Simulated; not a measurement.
**FeSb2, response to strain**

The parent structure is FeSb2 (space group Pnnm, No. 58; a = 5.773 Å, b = 6.429 Å, c = 3.119 Å; non-magnetic). Axes: x, y, z lie along a, b, c of the conventional cell.

Strains are applied to the cell and any free atomic positions relax; under biaxial strain the out-of-plane vector relaxes too.

Computed with an electronic-structure code, PBEsol, PAW, cutoff 420 eV, scalar-relativistic without spin-orbit coupling.

Notes on the quantities. pressure: mean of the normal stresses, compression positive.

| case | pressure | shortest interatomic distance |
|---|---|---|
| base | 0.0 GPa | 2.526 Å |
| biaxial strain −0.92 %, plane normal [001], relaxed out of plane | 1.9 GPa | 2.505 Å |
| biaxial strain +2.07 %, plane normal [001], relaxed out of plane | -3.8 GPa | 2.576 Å |
| isotropic strain +0.57 % | -2.0 GPa | 2.543 Å |
| uniaxial strain ε_xx = +1.53 % | -1.9 GPa | 2.539 Å |

Whether these cells are dynamically stable was not tested. Starting moments died away, wholly or in part, for the base; another magnetic solution may exist. The base started in Pnn2 and relaxed to Pnnm at this level. The final runs are not spin-polarised.
